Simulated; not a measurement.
A 65-atom cell of H interstitial started on O in rock-salt CaO, charge −1, off equilibrium (a step of a relaxation). The numbers are results of PBE, PAW (plane waves to 420 eV), not measurements. 2×2×2 shifted k-points, no spin polarisation. The relaxation began from the geometry relaxed at the charge before, with small random moves. Other starts of this defect can end lower.

```
65
Lattice="9.662 0.000 0.000 0.000 9.662 0.000 0.000 0.000 9.662" Properties=species:S:1:pos:R:3 pbc="T T T"
Ca    -0.058    -0.097     0.069
Ca     0.020     2.433     2.415
Ca     2.437     0.010     2.424
Ca     2.420     2.421     0.012
O      0.168     0.144     2.567
O      0.009     2.415     0.020
O      2.424     0.009     0.003
O      2.450     2.446     2.420
Ca     0.025     0.021     4.855
Ca     0.012     2.417     7.257
Ca     2.426    -0.001     7.268
Ca     2.415     2.407     4.824
O      0.011     0.013     7.258
O      0.003     2.439     4.864
O      2.441     0.005     4.869
O      2.430     2.428     7.252
Ca     0.012     4.839     0.006
Ca    -0.062     7.341     2.357
Ca     2.415     4.835     2.426
Ca     2.444     7.243    -0.002
O      0.016     4.848     2.424
O      0.165     7.113    -0.158
O      2.445     4.829     0.010
O      2.403     7.258     2.434
Ca     0.003     4.846     4.829
Ca     0.010     7.236     7.242
Ca     2.421     4.847     7.254
Ca     2.423     7.258     4.826
O      0.014     4.812     7.238
O      0.004     7.247     4.816
O      2.431     4.830     4.844
O      2.443     7.248     7.231
Ca     4.825     0.017     0.000
Ca     4.850     2.416     2.414
Ca     7.334    -0.076     2.337
Ca     7.253     2.436     0.009
O      4.849     0.010     2.423
O      4.814     2.441     0.005
O      7.098     0.149    -0.143
O      7.264     2.415     2.407
Ca     4.843     0.006     4.822
Ca     4.851     2.417     7.263
Ca     7.242     0.012     7.250
Ca     7.261     2.418     4.828
O      4.823     0.007     7.227
O      4.839     2.427     4.842
O      7.257    -0.006     4.815
O      7.264     2.440     7.227
Ca     4.858     4.840     0.012
Ca     4.827     7.257     2.434
Ca     7.256     4.827     2.427
Ca     7.327     7.336     0.090
O      4.818     4.821     2.426
O      4.852     7.243     0.006
O      7.254     4.846     0.002
O      7.101     7.116     2.558
Ca     4.851     4.847     4.833
Ca     4.849     7.261     7.260
Ca     7.258     4.854     7.256
Ca     7.246     7.257     4.846
O      4.836     4.831     7.251
O      4.822     7.254     4.855
O      7.253     4.810     4.853
O      7.251     7.256     7.258
H     -1.190    -1.194     1.211
```

**Question.** Which atoms (counted from 1) feel the largest forces, and how much energy is released by the end of this relaxation?

**Answer.** 
```tsv
atom	Fx	Fy	Fz	size (eV/Å)
Ca1	0.74	0.91	-0.72	1.38
Ca35	-0.71	0.79	0.78	1.32
Ca52	-0.73	-0.75	-0.74	1.28
Ca18	0.73	-0.75	0.71	1.26
O22	-0.33	0.29	0.37	0.57
O39	0.32	-0.28	0.31	0.52
```
Relaxation lowers the energy by 0.26 eV.
